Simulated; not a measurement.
Structure of amorphous Si20Hf4O48 (periodic cell): The frame is taken from the quench, at a set temperature of 300 K (mean kinetic temperature of the stretch 371 K), run with the CHGNet potential and a short-range wall. O atoms were pushed apart under 1.9 Å during the dynamics, to hinder bonds among them. The volume is set by the preparation, not predicted. It is a model cell: composition and starting density were chosen by hand, and all elements were melted together. The stretch lasted under a few ps.

```
HfO12Si5
1.0
   10.06518     0.00000     0.00000
    0.00000    10.06518     0.00000
    0.00000     0.00000    10.06518
Si Hf O
20 4 48
Direct
  0.25466   0.87867   0.08546
  0.16307   0.40789   0.15527
  0.32976   0.59541   0.67981
  0.53308   0.20948   0.36498
  0.26496   0.35738   0.86680
  0.71815   0.22507   0.61232
  0.71405   0.23413   0.11637
  0.08936   0.88558   0.33503
  0.62279   0.69042   0.33954
  0.75785   0.73967   0.08512
  0.89267   0.46137   0.53439
  0.88799   0.48396   0.21492
  0.58744   0.90727   0.77788
  0.81408   0.00515   0.96499
  0.81851   0.84931   0.46655
  0.18360   0.13984   0.67477
  0.56163   0.32061   0.87172
  0.29940   0.86805   0.80048
  0.91539   0.00535   0.68380
  0.54037   0.93886   0.48128
  0.67488   0.60343   0.77135
  0.21400   0.38830   0.44927
  0.32781   0.67097   0.32997
  0.28057   0.11596   0.27930
  0.17397   0.77253   0.41128
  0.23257   0.37995   0.01895
  0.73877   0.70758   0.44532
  0.16512   0.25128   0.80070
  0.63476   0.17678   0.24098
  0.64347   0.77512   0.19651
  0.65118   0.27134   0.75058
  0.30335   0.55081   0.52134
  0.92951   0.88173   0.35157
  0.05020   0.07748   0.62849
  0.51935   0.57682   0.30406
  0.51931   0.97775   0.63187
  0.59748   0.24914   0.00536
  0.33513   0.75520   0.15124
  0.33040   0.02863   0.10898
  0.45765   0.85584   0.85651
  0.15665   0.27491   0.25665
  0.60411   0.46669   0.89562
  0.69719   0.95378   0.43344
  0.22405   0.50902   0.26801
  0.46089   0.05176   0.38833
  0.84264   0.62689   0.16868
  0.83365   0.13786   0.06062
  0.59599   0.23174   0.51187
  0.12153   0.89522   0.17910
  0.01140   0.44744   0.12029
  0.26823   0.00794   0.73082
  0.25840   0.21721   0.54916
  0.82965   0.31385   0.54666
  0.49728   0.79343   0.41117
  0.15034   0.02420   0.38546
  0.78551   0.08288   0.63849
  0.81695   0.54251   0.65182
  0.19952   0.86593   0.93238
  0.40746   0.29153   0.83547
  0.85128   0.87725   0.05482
  0.88581   0.48702   0.37624
  0.26498   0.73603   0.71695
  0.05372   0.42552   0.55090
  0.89911   0.86195   0.60342
  0.78066   0.36740   0.17305
  0.68566   0.79895   0.70492
  0.91767   0.00837   0.84401
  0.39763   0.29406   0.33031
  0.66320   0.00295   0.88890
  0.70974   0.69137   0.94659
  0.25065   0.49991   0.78414
  0.49370   0.59983   0.69630
```

Level of theory: PBE, scalar-relativistic without spin-orbit coupling (plane waves to 420 eV, PAW). Sampling: the zone centre alone; Fermi-Dirac width 0.02 eV; no spin polarisation.

Question: What static pressure (without the ions' kinetic part) does the frame have on this sampling and cutoff?

Answer: 31.0 kbar

Question: What forces act on the atoms?

Answer: 
| atom | Fx | Fy | Fz |
|---|---|---|---|
| Si1 | -0.37 | 1.34 | -0.11 |
| Si2 | -1.40 | -0.92 | 1.08 |
| Si3 | 2.22 | -0.41 | 0.82 |
| Si4 | 0.87 | -0.88 | 0.27 |
| Si5 | 0.23 | 0.32 | -2.98 |
| Si6 | -0.07 | 0.17 | 1.42 |
| Si7 | 0.28 | 0.66 | -0.98 |
| Si8 | -0.71 | -0.03 | 0.45 |
| Si9 | -2.13 | 2.12 | -2.45 |
| Si10 | 0.93 | 1.35 | 1.06 |
| Si11 | 0.73 | -1.50 | 1.18 |
| Si12 | -2.54 | -1.25 | -0.25 |
| Si13 | 1.34 | 0.14 | -1.43 |
| Si14 | -1.12 | -0.21 | 0.04 |
| Si15 | -0.16 | 0.66 | -1.02 |
| Si16 | 2.82 | 0.89 | 1.72 |
| Si17 | -0.13 | -0.07 | -0.76 |
| Si18 | 0.26 | 0.39 | 1.44 |
| Si19 | 0.66 | -0.52 | -0.30 |
| Si20 | 1.25 | -0.15 | -1.59 |
| Hf21 | -0.49 | 1.09 | 0.58 |
| Hf22 | -0.38 | -1.79 | 1.15 |
| Hf23 | 1.53 | 0.65 | -0.32 |
| Hf24 | 0.19 | -0.46 | -0.25 |
| O25 | 0.70 | -0.94 | -0.58 |
| O26 | 0.84 | 0.20 | 0.67 |
| O27 | 1.29 | -0.78 | 0.30 |
| O28 | -0.78 | -1.47 | -1.09 |
| O29 | -1.51 | -0.31 | 2.50 |
| O30 | 0.50 | -0.30 | 0.70 |
| O31 | 1.05 | -0.68 | -1.25 |
| O32 | 0.34 | 0.21 | 0.11 |
| O33 | -0.36 | -0.69 | 0.18 |
| O34 | -2.76 | -0.67 | -0.25 |
| O35 | -0.49 | -0.87 | 0.83 |
| O36 | 0.02 | -0.33 | 2.02 |
| O37 | 0.71 | -1.43 | 2.18 |
| O38 | -0.11 | -0.16 | 0.37 |
| O39 | -0.69 | -0.73 | 0.73 |
| O40 | -2.04 | 0.06 | -0.38 |
| O41 | -0.21 | 0.74 | -0.18 |
| O42 | 0.16 | 1.89 | 0.25 |
| O43 | -0.50 | -0.03 | 0.42 |
| O44 | -0.03 | 0.09 | -0.19 |
| O45 | -0.50 | 0.87 | -0.56 |
| O46 | 0.00 | 1.20 | -0.44 |
| O47 | -0.84 | -0.39 | -0.45 |
| O48 | -1.43 | 0.09 | -2.19 |
| O49 | -0.25 | -0.45 | -1.44 |
| O50 | 1.46 | 0.09 | 0.35 |
| O51 | -0.12 | 1.05 | -0.72 |
| O52 | -0.54 | 0.57 | 0.13 |
| O53 | 0.33 | -0.05 | -0.09 |
| O54 | -0.65 | 0.45 | 0.91 |
| O55 | 0.68 | 1.08 | 0.50 |
| O56 | -0.69 | 0.54 | -0.26 |
| O57 | 1.31 | -0.21 | -1.12 |
| O58 | 1.23 | -0.40 | 0.44 |
| O59 | 0.18 | 0.10 | 0.38 |
| O60 | -1.12 | -1.13 | 0.57 |
| O61 | 0.42 | 0.77 | -1.04 |
| O62 | -0.31 | 0.99 | -0.93 |
| O63 | 0.14 | 0.66 | -0.49 |
| O64 | 1.16 | 0.62 | 0.96 |
| O65 | 0.39 | 1.00 | 0.10 |
| O66 | -1.47 | 0.49 | 1.22 |
| O67 | 1.24 | -0.20 | -0.73 |
| O68 | 0.83 | -1.01 | 0.14 |
| O69 | 0.60 | -0.45 | 0.13 |
| O70 | -0.15 | -0.34 | -0.91 |
| O71 | 0.30 | -1.09 | 0.38 |
| O72 | -2.18 | -0.24 | -0.93 |
(forces in eV/Å)
